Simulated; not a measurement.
Base system: BeTe in the zinc blende structure (space group F-43m, No. 216; a = 5.664 Å).

Structures relaxed with DFT with PBE, PAW potentials and a 420 eV plane-wave cutoff, without spin-orbit coupling.

Base:

Simulated powder pattern, Cu Kα1, λ = 1.54056 Å (kinematic, ideal powder, no thermal factors, no anomalous dispersion; the 10 strongest lines at most, above 2 %, up to 2θ = 90°):

| 2θ (°) | I/Imax (%) | hkl |
|---|---|---|
| 27.25 | 100 | (111) |
| 31.57 | 46 | (200) |
| 45.25 | 41 | (220) |
| 53.63 | 45 | (311) |
| 56.22 | 12 | (222) |
| 65.92 | 6.5 | (400) |
| 72.72 | 18 | (331) |
| 74.93 | 15 | (420) |
| 83.56 | 14 | (422) |
| 89.94 | 14 | (511) |

After one change:

Simulated powder pattern, Cu Kα1, λ = 1.54056 Å (kinematic, ideal powder, no thermal factors, no anomalous dispersion; the 10 strongest lines at most, above 2 %, up to 2θ = 90°):

```tsv
2θ (°)	I/Imax (%)
26.98	100
31.25	46
44.78	41
53.05	45
55.61	12
65.18	6.6
71.88	18
74.06	15
82.55	14
88.81	14
```

Which of these changes matches the shifts?
A) isotropic strain −0.50 %
B) isotropic strain +1.00 %
C) isotropic strain −2.50 %
D) isotropic strain −3.00 %

B, isotropic strain +1.00 %. Its volume per atom is 23.40 Å³ against 22.71 Å³, and its space group is F-43m (No. 216).

Whether these cells are dynamically stable was not tested.
